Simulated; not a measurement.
Start of a relaxation of PtSe2 on hBN (PtSe2 octahedral (1T); layers strained to one cell):

```xyz
53
Lattice="10.0353 0.0000 0.0000 -5.0176 8.6908 0.0000 0.0000 0.0000 24.0700" Properties=species:S:1:pos:R:3 pbc="T T T"
B      0.0000     1.4485     9.0000
B     -1.2544     3.6212     9.0000
B     -2.5088     5.7939     9.0000
B     -3.7632     7.9666     9.0000
B      2.5088     1.4485     9.0000
B      1.2544     3.6212     9.0000
B      0.0000     5.7939     9.0000
B     -1.2544     7.9666     9.0000
B      5.0176     1.4485     9.0000
B      3.7632     3.6212     9.0000
B      2.5088     5.7939     9.0000
B      1.2544     7.9666     9.0000
B      7.5265     1.4485     9.0000
B      6.2721     3.6212     9.0000
B      5.0176     5.7939     9.0000
B      3.7632     7.9666     9.0000
N      1.2544     0.7242     9.0000
N      0.0000     2.8969     9.0000
N     -1.2544     5.0696     9.0000
N     -2.5088     7.2423     9.0000
N      3.7632     0.7242     9.0000
N      2.5088     2.8969     9.0000
N      1.2544     5.0696     9.0000
N      0.0000     7.2423     9.0000
N      6.2721     0.7242     9.0000
N      5.0176     2.8969     9.0000
N      3.7632     5.0696     9.0000
N      2.5088     7.2423     9.0000
N      8.7809     0.7242     9.0000
N      7.5265     2.8969     9.0000
N      6.2720     5.0696     9.0000
N      5.0176     7.2423     9.0000
Se     4.3008     0.8277    12.4500
Se     3.5840     4.5523    12.4500
Se     2.8672     8.2770    12.4500
Se     7.1681     3.3108    12.4500
Se    -3.5840     7.0354    12.4500
Se     0.7168     2.0692    12.4500
Se     0.0000     5.7939    12.4500
Pt     2.1504     0.4138    13.7600
Pt     1.4336     4.1385    13.7600
Pt     0.7168     7.8631    13.7600
Pt     5.0176     2.8969    13.7600
Pt     4.3008     6.6216    13.7600
Pt     8.6017     1.6554    13.7600
Pt    -2.1504     5.3800    13.7600
Se     2.8672     2.4831    15.0700
Se     2.1504     6.2077    15.0700
Se     6.4512     1.2415    15.0700
Se     5.7344     4.9662    15.0700
Se     0.0000     0.0000    15.0700
Se    -0.7168     3.7246    15.0700
Se    -1.4336     7.4493    15.0700
```

Method: PBE+D3(BJ) (plane waves to 420 eV, PAW). Scalar-relativistic, without spin–orbit coupling. Its k-point mesh 3×3×1, Fermi–Dirac width 0.01 eV. A dipole correction is on.

Held fixed: the whole cell; free forces relaxed under 0.02 eV/Å.

Task: What does it relax into, and how much energy is released?

Result: The energy falls by 0.108 eV, and the end has space group P3, which the start had and the run cannot lower; the largest move of an atom within the cell is 0.098 Å (Se51).

```xyz
53
Lattice="10.0353 0.0000 0.0000 -5.0176 8.6908 0.0000 0.0000 0.0000 24.0700" Properties=species:S:1:pos:R:3 pbc="T T T"
B      0.0002     1.4488     9.0420
B     -1.2548     3.6211     9.0284
B     -2.5086     5.7939     9.0447
B     -3.7631     7.9663     9.0420
B      2.5087     1.4481     9.0353
B      1.2543     3.6213     9.0447
B      0.0000     5.7939     9.0517
B     -1.2543     7.9669     9.0284
B      5.0170     1.4484     9.0410
B      3.7635     3.6218     9.0410
B      2.5091     5.7936     9.0284
B      1.2543     7.9664     9.0447
B      7.5268     1.4486     9.0353
B      6.2724     3.6206     9.0410
B      5.0174     5.7941     9.0353
B      3.7629     7.9666     9.0420
N      1.2544     0.7237     9.0411
N     -0.0004     2.8978     9.0323
N     -1.2550     5.0691     9.0432
N     -2.5078     7.2423     9.0323
N      3.7624     0.7243     9.0136
N      2.5089     2.8967     9.0489
N      1.2551     5.0694     9.0432
N     -0.0001     7.2431     9.0432
N      6.2722     0.7244     9.0489
N      5.0176     2.8969     9.0489
N      3.7637     5.0703     9.0136
N      2.5083     7.2415     9.0323
N      8.7813     0.7245     9.0411
N      7.5268     2.8962     9.0136
N      6.2718     5.0696     9.0489
N      5.0172     7.2426     9.0411
Se     4.3069     0.8313    12.4326
Se     3.5841     4.5453    12.4326
Se     2.8673     8.2795    12.4243
Se     7.1619     3.3143    12.4326
Se    -3.5863     7.0342    12.4243
Se     0.7190     2.0679    12.4243
Se     0.0000     5.7939    12.4266
Pt     2.1509     0.4132    13.6978
Pt     1.4326     4.1369    13.7005
Pt     0.7187     7.8630    13.7005
Pt     5.0176     2.8969    13.7110
Pt     4.3000     6.6215    13.6978
Pt     8.6020     1.6561    13.6978
Pt    -2.1513     5.3817    13.7005
Se     2.8627     2.4802    14.9805
Se     2.1504     6.2060    14.9770
Se     6.4560     1.2391    14.9805
Se     5.7342     4.9715    14.9805
Se     0.0000     0.0000    14.9723
Se    -0.7183     3.7255    14.9770
Se    -1.4321     7.4501    14.9770
```
